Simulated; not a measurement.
Start from TaC in the rock salt structure (space group Fm-3m, No. 225; a = 4.4623 Å). Axes: x, y, z lie along the cube axes.

Level of theory: r2SCAN (plane waves to 500 eV, PAW, no spin-orbit coupling).

Base values:

- Volume per atom: 11.11 Å³
- Pressure: 0.0 GPa

One thing is altered: biaxial strain +2.86 %, plane normal [111], relaxed out of plane (Cartesian); in-plane vectors clamped, the third vector and the atoms free.

Task: What happens to the energy relative to the base?

Result: The energy increases by 34 meV/atom.

Task: What does the calculation give for the volume per atom after the change?

Result: The volume per atom increases by 0.406 Å³ (11.11 Å³ → 11.51 Å³).

Task: Predict the new pressure.

Result: The pressure (mean of the normal stresses, compression positive) goes from zero to -11.2 GPa.

Without a gap, meshes like the base's 18×18×18 leave anisotropic stresses uncertain by several tenths of a GPa, and small strain energies with them. Stability against distortions was not tested. The final runs are not spin-polarised. An odd electron count without spin: TaC.

The program is a quantum-chemistry and plane-wave code.
